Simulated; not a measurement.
**CO on the 1x1 (111) surface of rock-salt TiN (cut with top plane N), one in a 2x2 cell, started at the site 'top Ti'**

Host crystal: rock-salt TiN, a metal or without a clear band gap (PBE).

These are r2SCAN, at the PBE geometry (plane waves to 500 eV, PAW) values and carry that method's errors.

Slab: 30 atoms (Ti12N16 plus CO; both faces are N planes, so the slab has the composition Ti3N4, not TiN), 6.9 Å thick at the start under the adsorbate (thin and N-rich: gaps and levels are the slab's own, not those of TiN); k 5x5x1, smearing 0.1 eV, dipole-corrected; single point; on the structure that PBE left under its start's symmetry; no spin, no spin-orbit, no U, no dispersion correction. At the end no host atom lies within bonding distance. In PBE it is, or lies within 0.03 eV of, the lowest of the starts that converged; the order may differ at this level.

The adsorption energy against CO(g) at the same level comes out as -0.23 kcal/mol and the gap of the slab on its k-mesh is 1.34 eV. The highest filled level below the top vacuum level is 7.89 eV and the change of the step from the bottom to the top vacuum level, against the clean slab comes out as -0.16 eV. The height of the binding atom over the mean of the host atoms within 0.3 Å of the top one is 3.646 Å and the nearest host atoms of the binding atom comes out as N at 4.04 Å, N at 4.04 Å, N at 4.04 Å. The cost comes out as about 2.6 core-minutes (a rough figure).

A negative adsorption energy means that the adsorbate is more stable on the surface than in its reference.
